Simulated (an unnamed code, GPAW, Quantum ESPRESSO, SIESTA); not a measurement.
## One structure in several programs: Cu₃Au (Pm-3m, 4 atoms in the cell)

Self-consistent single point, at a second geometry (lattice scaled by 0.98). First geometry:

```
Cu3Au
1.0
    3.80711     0.00000     0.00000
    0.00000     3.80711     0.00000
    0.00000     0.00000     3.80711
Cu Au
3 1
Cartesian
  0.00000   1.90355   1.90355
  1.90355   0.00000   1.90355
  1.90355   1.90355   0.00000
  0.00000   0.00000   0.00000
```

Shared settings, as the unnamed code writes them: kpoints.mp_grid.grid = 9 9 9; scf.occupations.method = gaussian; scf.occupations.width = 0.272 eV. Potentials and cutoffs stand in the table.

```tsv
code	model	ΔF from the first geometry (meV/atom)	pressure (GPa)	cutoff
GPAW	PBE, GPAW PAW datasets PBE (gpaw-data 1.0.1)	17.1	7.65	800 eV
unnamed code	PBE, PAW files	7.2	6.12	default
Quantum ESPRESSO	PBE, PSlibrary PAW (PBE) pseudopotentials	9.3	5.67	50 Ry
SIESTA	GGA PBE, numerical atomic orbitals DZP, PseudoDojo PBE standard norm-conserving potentials (rewritten from UPF to PSML)	10.1	5.99	grid 300 Ry
```

For GPAW (by 0.6 GPa) and Quantum ESPRESSO (by 0.9 GPa) the energy change implies a higher mean pressure, against the two pressures, than for the other programs: a sign of finite-basis (Pulay) stress.

On the unnamed code's run: spin-orbit coupling is off. Spin polarisation is off.

The spread over the programs that give each value: ΔF from the first geometry within 9.9 meV/atom; pressure within 1.98 GPa.

SIESTA uses small atom-centred bases, whose incompleteness enters pressures, forces and empty levels differently from a plane-wave cutoff. The unnamed code's pressure is given at a fixed set of plane waves, as the other plane-wave codes print theirs; with its correction for the finite basis it is 6.25 GPa. In the pressure, GPAW (by 1.53) lies more than 1 GPa from the median of the plane-wave programs.

The starting cell comes from a database of computed structures (which also holds hypothetical and non-ambient phases and stackings), without a prior relaxation at this level. Its lattice was rescaled by a random factor within 2.5 % of one. For this run, on top of that: lattice scaled by 0.98.

Left out of this page: Elk and FLEUR (not drawn, or without a comparable value).

Keys are those of the unnamed code.
